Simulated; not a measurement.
# Mg2Si: carrier doping

Base system: Mg₂Si (space group Fm-3m, No. 225).

```cif
data_Mg8Si4
_chemical_formula_sum 'Si4 Mg8'
_space_group_name_H-M_alt 'Fm-3m'
_space_group_IT_number 225
_space_group_name_Hall '-F 4 2 3'
_cell_length_a 6.33968
_cell_length_b 6.33968
_cell_length_c 6.33968
_cell_angle_alpha 90.000
_cell_angle_beta 90.000
_cell_angle_gamma 90.000
loop_
_atom_site_label
_atom_site_type_symbol
_atom_site_symmetry_multiplicity
_atom_site_Wyckoff_symbol
_atom_site_fract_x
_atom_site_fract_y
_atom_site_fract_z
_atom_site_occupancy
Si1 Si 4 a 0.00000 0.00000 0.00000 1
Mg1 Mg 8 c 0.25000 0.25000 0.25000 1
```
(The calculation used a cell of 3 atoms; values per cell refer to that cell.)

Carriers are added at fixed cell with a uniform background; the Fermi–Dirac width is that of 300 K.

The values are results of r2SCAN (PAW, no spin-orbit coupling), earlier PAW set, not measurements.

Notes on the quantities. Fermi level from band edge: Fermi level relative to the doped band's edge (positive inside the band; to 0.05 eV).

```json
[
 {"variant": "undoped", "Fermi level from band edge": "–", "gap between the host's bands": "0.45 eV"},
 {"variant": "electrons 1.5×10^21 cm⁻³", "Fermi level from band edge": "+0.50 eV", "gap between the host's bands": "0.43 eV"},
 {"variant": "electrons 2.0×10^21 cm⁻³", "Fermi level from band edge": "+0.55 eV", "gap between the host's bands": "0.43 eV"},
 {"variant": "electrons 7.0×10^21 cm⁻³", "Fermi level from band edge": "+1.05 eV", "gap between the host's bands": "0.37 eV"},
 {"variant": "holes 1.5×10^21 cm⁻³", "Fermi level from band edge": "+0.25 eV", "gap between the host's bands": "0.50 eV"},
 {"variant": "holes 2.0×10^21 cm⁻³", "Fermi level from band edge": "+0.30 eV", "gap between the host's bands": "0.52 eV"},
 {"variant": "holes 7.0×10^21 cm⁻³", "Fermi level from band edge": "+0.65 eV", "gap between the host's bands": "0.70 eV"}
]
```

Carriers are added with a uniform compensating background; total energy and stress of such cells depend on the potential's zero and are not compared; many-body gap narrowing is missing at this level. Semilocal Kohn–Sham gaps tend to fall short of experiment. Whether these cells are dynamically stable was not tested.
